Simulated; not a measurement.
Consider PbSe in the rock salt structure (space group Fm-3m, No. 225; a = 6.1016 Å).

It is then changed as follows: S takes the place of Se on all its sites; the structure is relaxed again.

Levels (PAW): PBEsol (420 eV, no SOC); r2SCAN (500 eV, no spin-orbit coupling).

The geometry is relaxed with PBEsol.

- PBEsol electron mass: 0.071 mₑ along k, 0.15 mₑ across- PBEsol pressure: 0.0 kbar
- PBEsol band gap: 0.19 eV

With r2SCAN at the same geometry, the electron mass becomes 0.15 mₑ along k, 0.17 mₑ across (at L) (PBEsol: 0.071 mₑ along k, 0.15 mₑ across); the pressure goes from zero to 22.7 kbar; the band gap goes up by 0.36 eV (0.19 eV → 0.55 eV).

Single points use the geometry relaxed with PBEsol. Their cutoffs differ, which shifts pressures a little. With Pb present, leaving out spin-orbit coupling can change the band edges. Masses are band curvatures over ±0.01 Å⁻¹ around the edge. Along k means along the line from Γ to the band edge. No phonon test of stability was made. PbS and PbSe are narrow-gap semiconductors, so errors of the functional can be as large as the gap itself.
